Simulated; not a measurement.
**Sc-slab (1×1) on MoSe2 (1×1), started at parallel, no shift (MoSe2 trigonal-prismatic (1H); facing atoms over hollows or bridges; layers strained to one cell); the local minimum reached from a spacing of 2.9 Å, and another start can end elsewhere**

Level of theory: PBE+D3(BJ) (plane waves to 420 eV, PAW). Spin–orbit coupling is left out; the runs are not spin-polarised. Its k-point mesh 15×15×1, Fermi–Dirac width 0.05 eV. A dipole correction is on.

```
Property                                                                                                                                                                  Result
----------------------------------------------------------------------------------  --------------------------------------------------------------------------------------------
gap between facing atomic planes                                                                                                                                          1.98 Å
step of the vacuum level across the stack (top less bottom)                                                                                                             -0.65 eV
in-plane strain of Sc-slab against the same thin slab relaxed alone                                                                                                       +1.4 %
interaction energy of the frozen layers                                                                                                                            -159.4 meV/Å²
interaction energy without the D3 term at this geometry                                                                                                            -100.7 meV/Å²
work functions of the lower and upper faces                                                                                                                     4.16 and 3.51 eV
estimate of the barrier from a rigid shift of the sheet's edges                     withheld, since binding this strong or this close can mix the sheet's bands with the metal's
work function of the free Sc-slab face                                                                                                                                   3.56 eV
electron barrier by the Schottky–Mott rule, from the layers frozen as in the stack                                                                                      -0.20 eV
```

```yaml
crystal:
  lattice:
    - [3.28228, 0.00000, 0.00000]
    - [-1.64114, 2.84254, 0.00000]
    - [0.00000, 0.00000, 31.89000]
  atoms:
    - { symbol: Se, position: [0.66667, 0.33333, 0.29671] }
    - { symbol: Mo, position: [0.33333, 0.66667, 0.34896] }
    - { symbol: Se, position: [0.66667, 0.33333, 0.40438] }
    - { symbol: Sc, position: [0.33333, 0.66667, 0.46647] }
    - { symbol: Sc, position: [0.66667, 0.33333, 0.54704] }
    - { symbol: Sc, position: [0.33333, 0.66667, 0.62681] }
    - { symbol: Sc, position: [0.66667, 0.33333, 0.70474] }
```
